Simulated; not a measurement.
**F on the 1x1 (111) surface of ceria (cut with top plane O), one in a 2x2 cell, started at the site 'over O at depth 1.6 Å'**

Level of theory: HSE06, at the PBE geometry, which was relaxed under the start's symmetry (plane waves to 420 eV, PAW).

Slab: 37 atoms, 7.8 Å thick at the start under the adsorbate (thin: gaps and levels are the slab's own); k 3x3x1, smearing 0.01 eV, dipole-corrected; single point; on the structure that PBE left under its start's symmetry; spin-polarised, ending with about 1.0 μB a cell; orders that need a larger cell were not tried, no spin-orbit, no U, no dispersion correction. The program's check for a lower electronic state was not made. The spin sits mostly on one surface O (0.60 μB) and only in small part on F (0.16 μB), though the PBE structure has three such O atoms alike. Forces of up to 2.2 eV/Å are left on the atoms, so the adsorption energy, gap and levels are those of an unrelaxed hole, and relaxation at HSE06 would lower the energy.

The adsorption energy against ½ F2(g) at the same level comes out as 0.048 eV. The gap of the slab on its k-mesh is 0.65 eV. The highest filled level below the top vacuum level comes out as 7.49 eV. The change of the step from the bottom to the top vacuum level, against the clean slab comes out as 0.39 eV and the height of the binding atom over the mean of the host atoms within 0.3 Å of the top one is 0.938 Å. The magnetic moment of the cell is 1.00 μB and the nearest host atoms of the binding atom is O at 2.53 Å, O at 2.53 Å, O at 2.53 Å, O at 2.53 Å (three in the top layer and one straight below F).

A negative adsorption energy means that the adsorbate is more stable on the surface than in its reference.
